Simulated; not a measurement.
The slab is Si(100) 2x1 dimer surface, one row of 4 dimers, 5 layers, bottom layer H-capped and fixed, every top atom capped by H; cell 7.7 x 15.3 Å; two neighbouring H replaced by NH2; about 5 Å thick over the host's atoms, 24 atoms held; the lower dihydride is canted and the layers over it are shifted sideways by a few tenths of an Å, alike in all states. Level of theory: PBE-D3(BJ) (plane waves to 420 eV, PAW). k mesh 2 x 1 x 1. The slab states were run without spin polarisation. A thicker slab, a larger cell or a denser mesh can move such energies by a tenth of an eV or more. All energies are electronic energies at 0 K, without vibrations. Each state was relaxed from one prepared geometry.

End state of this step: the surface fragment of SiH2Cl2 exchanges a second ligand with a neighbouring N-H group. The SiH2 left on the surface bridges N(65) and the periodic image of N(62), across the trench between dimer rows, so it links each row to the next. Atoms near the product:

```
atom     x (Å)  y (Å)   z (Å)
------  ------  -----  ------
H(30)    1.146  4.459   9.016
Si(32)   1.592  8.314   7.645
Si(34)   4.150  8.297   7.687
N(62)    5.154  8.233   9.139
H(64)    4.646  8.405  10.011
N(65)    0.550  8.351   9.124
H(66)    1.581  7.742  10.241
H(67)    0.527  9.293   9.529
Si(a0)  -0.980  7.455   9.397
Cl(a2)   2.545  7.322  11.137
H(a3)   -0.963  7.068  10.833
H(a4)   -0.839  6.298   8.468
```

Problem. What energy does it take to move HCl into the gas, one a cell, with the surface relaxed behind it, and what are its closest contacts before it leaves?

Solution. 0.42 eV. Its closest contacts to the rest of the cell: H(66)...N(65) 1.64 Å, H(66)...H(67) 2.01 Å, Cl(a2)...H(64) 2.62 Å.
